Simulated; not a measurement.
**What O → C does to La2O3**

Base system: La$_{2}$O$_{3}$ (space group P-3m1, No. 164; a = 3.9353 Å, c = 6.1263 Å).

Perturbation: every O is replaced by C, then cell and atoms are relaxed.

The values are results of DFT with r2SCAN, PAW potentials and a 500 eV plane-wave cutoff, no spin-orbit coupling, not measurements. Settings: 12×12×8 k-points, 0.05 eV Fermi–Dirac smearing, for the changed cell.

The density shrinks by 1.016 g/cm³, from 6.58 g/cm³ to 5.57 g/cm³ and the lattice parameter a rises by 0.400 Å to 4.335 Å. The c/a ratio falls by 0.2303, from 1.557 to 1.326 and the space group is still P-3m1 (No. 164). The shortest interatomic distance rises by 0.140 Å (2.366 Å → 2.506 Å) and the band gap becomes zero (base: 4.23 eV).

No phonon test of stability was made. This La2C3 is a hypothetical structure: the relaxation started from the oxide's symmetric cell, which holds the space group and keeps the C atoms apart. The known La2C3 is a different, cubic phase with C–C pairs. All final runs are without spin polarisation.
